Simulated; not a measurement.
The reference is Sr3BiN in the anti-perovskite structure (space group Pm-3m, No. 221; a = 5.224 Å; a cell from a computed database, its experimental status unchecked). Axes: x, y, z lie along the cube axes.

Method: r2SCAN, PAW, cutoff 500 eV, scalar-relativistic without spin-orbit coupling, earlier PAW set.

Modification: the cell is compressed by 2.80 % along z with no lateral relaxation, atoms relaxed at fixed cell.

Q: Predict the stress tensor and what it implies for the stiffness.

A: Stress of the strained cell less that of the base (GPa, compression positive):
```
   0.61    0.00    0.00
   0.00    0.61    0.00
   0.00    0.00    3.26
```

Then −Δσ_ii/ε with ε = -0.0280 gives secant stiffness values (nonlinear terms included at this strain): C33 ≈ 116 GPa, C13 ≈ 22 GPa and C23 ≈ 22 GPa.

As a check, the harmonic strain energy −½ V₀ Δσ:ε is 8.1 meV/atom; the computed energy rise is 7.7 meV/atom.

No phonon test of stability was made.
